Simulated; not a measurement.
CaO under load (space group Fm-3m), PBE, rigid bands. Condition of this run: hydrostatic pressure of -6.6 GPa (compression positive) (the target of the relaxation). Band gap 3.66 eV, N_c = 4.26e19 cm⁻³ and N_v = 1.69e20 cm⁻³ at 300 K, conductivity masses of 0.594 mₑ (electrons) and 1.49 mₑ (holes). Take k_BT = 0.02585 eV.

Problem. What thermal injection velocity √(2k_BT/πm) limits a ballistic channel?

Solution. 6.98e6 cm/s for electrons and 4.41e6 cm/s for holes, a ratio of √(m_h/m_e) = 1.58, for dilute carriers.

Problem. Find the intrinsic carrier density and the intrinsic Fermi level.

Solution. n_i = √(N_c N_v) exp(−E_g/2k_BT) = 8.48e19 × exp(−70.79) = 1.5e-11 cm⁻³. The level lies (k_BT/2) ln(N_v/N_c) = 18 meV from mid-gap (positive towards the conduction band). Each 0.1 eV added to the gap lowers n_i by a factor of 6.9.

Problem. A film of it is 3 nm thick. Estimate the confinement energies in an infinite well.

Solution. ħ²π²/(2m t²) = 0.376 eV·nm²/(m/mₑ × t²) gives 70.3 meV for electrons and 28.0 meV for holes, so the gap would widen to about 3.76 eV. Finite barriers and nonparabolic bands lower this, and with several valleys or bands the heaviest mass along the normal sets the lowest level, not this average.

Rigid bands with the computed gap; masses take one relaxation time for all states. Spin-orbit coupling is left out; where it splits the top of the valence band, N_v and the p-type Seebeck coefficient come out somewhat high without it. Geometry: cell and atoms relaxed with PBEsol.
